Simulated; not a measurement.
A structure of Ti(Si,Ge)2 alloy cell Ti2Ge3Si (TiSi2 (C54) type start) off equilibrium:

```
CELL_PARAMETERS angstrom
     -4.98460     4.26164    -4.42897
      4.98544     4.26452     4.43084
      4.98282     4.26261    -4.42600
ATOMIC_POSITIONS crystal
  Ti 0.74932 0.99828 0.25160
  Ti 0.00094 0.50329 0.49696
  Ti 0.25416 0.00078 0.74973
  Ti 0.50132 0.50313 0.99808
  Ti 0.87604 0.50219 0.12444
  Ti 0.12467 0.99961 0.37733
  Ti 0.37766 0.50315 0.62238
  Ti 0.62500 0.99911 0.87821
  Si 0.07558 0.32555 0.24776
  Ge 0.34445 0.84414 0.49234
  Si 0.56842 0.32104 0.76426
  Ge 0.84336 0.84160 0.99828
  Ge 0.40928 0.64793 0.24965
  Ge 0.66969 0.17900 0.50271
  Ge 0.90786 0.65783 0.74925
  Ge 0.17757 0.17761 0.99972
  Ge 0.77199 0.64754 0.38556
  Ge 0.05838 0.17901 0.60939
  Ge 0.28007 0.65622 0.88042
  Si 0.55138 0.18062 0.12643
  Si 0.45586 0.31921 0.36702
  Ge 0.71161 0.84198 0.62535
  Ge 0.94401 0.32519 0.87756
  Ge 0.22137 0.84598 0.12558
```

All values below come from r2SCAN (plane waves to 500 eV, PAW). Scalar-relativistic, without spin–orbit coupling; the runs are not spin-polarised. Its k-point mesh 5×5×5, Fermi–Dirac width 0.05 eV.

Q: What forces act on the atoms (eV/Å, in the order given), and what is the pressure?

A: 
```tsv
atom	Fx	Fy	Fz
Ti1	0.059	-0.042	0.189
Ti2	-0.017	-0.040	-0.199
Ti3	0.040	-0.027	0.245
Ti4	-0.058	-0.113	-0.237
Ti5	0.025	-0.060	-0.180
Ti6	-0.165	-0.039	0.202
Ti7	0.020	-0.101	-0.204
Ti8	0.110	-0.070	0.214
Si9	0.113	0.315	0.003
Ge10	-0.017	-0.261	-0.045
Si11	-0.111	0.414	-0.018
Ge12	-0.025	-0.126	0.048
Ge13	0.000	0.308	0.047
Ge14	-0.049	-0.117	-0.068
Ge15	0.042	0.239	0.075
Ge16	0.166	-0.405	0.073
Ge17	-0.092	0.338	0.029
Ge18	0.186	-0.152	-0.066
Ge19	0.030	0.222	0.006
Si20	-0.242	-0.517	0.041
Si21	0.250	0.428	-0.021
Ge22	-0.035	-0.141	-0.039
Ge23	-0.298	0.269	-0.052
Ge24	0.070	-0.323	-0.042
```

Pressure: -2.85 GPa.
